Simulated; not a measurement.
Consider a 20-atom cell of (Ru,Mo) built in the hexagonal close-packed structure, site fractions Ru 0.500, Mo 0.500, short-range order 0.00 among the nearest mixed sites of the first mixed sublattice (0 is random, a negative value favours unlike neighbours), space group P-1 at the end. A first relaxation with the learned potential CHGNet brought the cell close to body-centred cubic, and the PBE relaxation of cell and atoms from there returns it to a slightly distorted hexagonal close packing. The start of the PBE relaxation:

```
CELL_PARAMETERS angstrom
     -0.01289    -4.45802     4.44492
      3.06400     4.42155     4.40376
     -6.12803    -0.01525     4.43279
ATOMIC_POSITIONS crystal
  Ru 0.74473 0.49974 0.00406
  Mo 0.55200 0.30559 0.40141
  Ru 0.15737 0.39859 0.69581
  Ru 0.56235 0.81125 0.90062
  Mo 0.95858 0.21727 0.09378
  Mo 0.34869 0.59378 0.29882
  Mo 0.74893 0.99155 0.50612
  Mo 0.94097 0.68251 0.60674
  Ru 0.33888 0.08876 0.79885
  Mo 0.15064 0.90677 0.19424
  Mo 0.05230 0.78510 0.90224
  Ru 0.85059 0.60752 0.30453
  Ru 0.44023 0.71280 0.59942
  Mo 0.84764 0.11449 0.79737
  Ru 0.25411 0.50341 0.00515
  Mo 0.65013 0.89151 0.20193
  Ru 0.04772 0.29314 0.39564
  Mo 0.24977 0.00996 0.49739
  Ru 0.64584 0.39863 0.69579
  Ru 0.45853 0.18763 0.10011
```

All values below come from PBE (plane waves to 420 eV, PAW). Spin–orbit coupling is left out; the runs are not spin-polarised. Its k-point mesh 6×5×5, Fermi–Dirac width 0.05 eV.

### Question
Predict the alloy's volume and bond lengths.

### Answer
| Property | Result |
|---|---|
| volume per atom | 14.85 Å³ |
| Mo–Ru bonds (within 1.22 times the sum of covalent radii) | 2.741 Å on average, from 2.614 to 2.829 (60) |
| Ru–Ru bonds (within 1.22 times the sum of covalent radii) | 2.746 Å on average, from 2.668 to 2.803 (30) |
| Mo–Mo bonds (within 1.22 times the sum of covalent radii) | 2.812 Å on average, from 2.553 to 2.968 (30) |
